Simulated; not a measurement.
Start of a relaxation of (Si,Ge) alloy cell GeSi3 (hexagonal diamond (lonsdaleite) start), prepared with a machine-learned potential:

```
CELL_PARAMETERS angstrom
     -3.90041     0.00174    -6.44905
      3.90041     0.00174    -6.44905
      3.90041    -6.75773     0.00183
ATOMIC_POSITIONS crystal
  Ge 0.30234 0.63061 0.16489
  Ge 0.79550 0.13745 0.16489
  Si 0.30263 0.63063 0.67200
  Ge 0.80166 0.13422 0.66744
  Si 0.70395 0.36903 0.33493
  Ge 0.20221 0.86489 0.33733
  Si 0.69580 0.37177 0.83084
  Si 0.20261 0.86495 0.83084
  Si 0.88679 0.55250 0.33429
  Si 0.38819 0.05429 0.33390
  Si 0.88350 0.55251 0.83175
  Si 0.38426 0.05176 0.83175
  Si 0.11049 0.44609 0.16493
  Si 0.61102 0.94556 0.16493
  Si 0.11546 0.44740 0.66807
  Si 0.61357 0.94634 0.66723
```

The numbers are results of PBE (plane waves to 420 eV, PAW), not measurements. No spin–orbit coupling. Its k-point mesh 4×4×4, Fermi–Dirac width 0.01 eV.

Held fixed: nothing of the cell; free forces relaxed under 0.03 eV/Å.

Problem. What does it relax into, and how much energy is released?

Solution. The energy falls by 0.019 eV, and the end has space group Cm, which the start had and the run cannot lower.

```
CELL_PARAMETERS angstrom
     -3.89484     0.00053    -6.43912
      3.89484     0.00053    -6.43912
      3.89484    -6.74831     0.00056
ATOMIC_POSITIONS crystal
  Ge 0.30338 0.63183 0.16412
  Ge 0.79594 0.13926 0.16412
  Si 0.30309 0.63153 0.67156
  Ge 0.80242 0.13532 0.66709
  Si 0.70116 0.36725 0.33391
  Ge 0.20188 0.86352 0.33836
  Si 0.69501 0.37106 0.83094
  Si 0.20200 0.86407 0.83094
  Si 0.88648 0.55247 0.33402
  Si 0.38770 0.05370 0.33400
  Si 0.88409 0.55239 0.83240
  Si 0.38479 0.05169 0.83240
  Si 0.11189 0.44570 0.16574
  Si 0.61144 0.94615 0.16574
  Si 0.11515 0.44743 0.66772
  Si 0.61358 0.94663 0.66694
```
